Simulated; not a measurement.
**A computed series for CdSe: response to strain**

The parent structure is CdSe in the wurtzite structure (space group P6_3mc, No. 186; a = 4.302 Å, c = 7.021 Å).

Strains are applied to the cell and any free atomic positions relax.

The values are results of PBEsol (plane waves to 420 eV, PAW, spin-orbit coupling left out), not measurements.

Notes on the quantities. energy relative to the base: free energy F; pressure: mean of the normal stresses, compression positive.

| case | width of the top valence band | energy relative to the base | band gap | volume per atom | pressure |
|---|---|---|---|---|---|
| base | 1.75 eV | 0 meV/atom | 0.54 eV | 28.13 Å³ | 0.00 GPa |
| isotropic strain −3.00 % | 2.05 eV | +41 meV/atom | 0.73 eV | 25.68 Å³ | 5.87 GPa |
| isotropic strain −2.40 % | 1.99 eV | +26 meV/atom | 0.69 eV | 26.15 Å³ | 4.48 GPa |
| isotropic strain −1.80 % | 1.92 eV | +14 meV/atom | 0.65 eV | 26.64 Å³ | 3.21 GPa |
| isotropic strain −1.20 % | 1.87 eV | +6.2 meV/atom | 0.61 eV | 27.13 Å³ | 2.05 GPa |
| isotropic strain −0.60 % | 1.81 eV | +1.5 meV/atom | 0.58 eV | 27.63 Å³ | 0.98 GPa |

No phonon test of stability was made.

The program is a quantum-chemistry and plane-wave code.
